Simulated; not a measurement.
Start from CdO in the rock salt structure (space group Fm-3m, No. 225; a = 4.691 Å).

Method: PBEsol, PAW, cutoff 420 eV, without spin-orbit coupling, earlier PAW set.

Base values:

- Lattice parameter a = 4.691 Å
- Band gap = zero

Perturbation: Se takes the place of O on all its sites, then cell and atoms are relaxed.

Tabulated Pauling electronegativity and covalent radius: O 3.44, 0.66 Å; Se 2.55, 1.20 Å.

Task: Predict the new lattice parameter a and band gap.

Result: The lattice parameter a grows by 0.937 Å to 5.628 Å; the band gap stays zero.

No phonon test of stability was made. For CdSe in this form, whether it has been made was not checked. All final runs are without spin polarisation. This is not the structure that CdSe has at room temperature and ambient pressure. A zero or small gap of CdSe and CdO can be the functional's error rather than a property of the material.
